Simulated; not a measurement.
The parent structure is PtS₂ in the CdI2 type structure (space group P-3m1, No. 164; a = 3.5595 Å, c = 4.3825 Å; layered; relaxed with 0.1 eV smearing).

Level of theory: PBEsol-D3(BJ) (PAW, no spin-orbit coupling).

Base values:

* **Pressure**: 0.0 GPa
* **Band gap**: zero

One thing is altered: an isotropic linear strain of +1.00 %, atoms relaxed at fixed cell.

### Question
What does the calculation give for the energy relative to the base after the change?

### Answer
The energy increases by 4.6 meV/atom.

### Question
How does this affect the largest internal atomic displacement?

### Answer
The largest internal atomic displacement comes out as 0.025 Å.

### Question
What happens to the pressure?

### Answer
The pressure (mean of the normal stresses, compression positive) goes from zero to -3.0 GPa.

### Question
What happens to the band gap?

### Answer
The band gap is still zero.

With Pt present, leaving out spin-orbit coupling can change the band edges. Whether these cells are dynamically stable was not tested. All final runs are without spin polarisation. Real PtS2 is a semiconductor with a clearly longer c axis. This level of theory pulls the layers much too close together, so the zero gap and the response to strain are those of this compressed stacking, not of the real material.
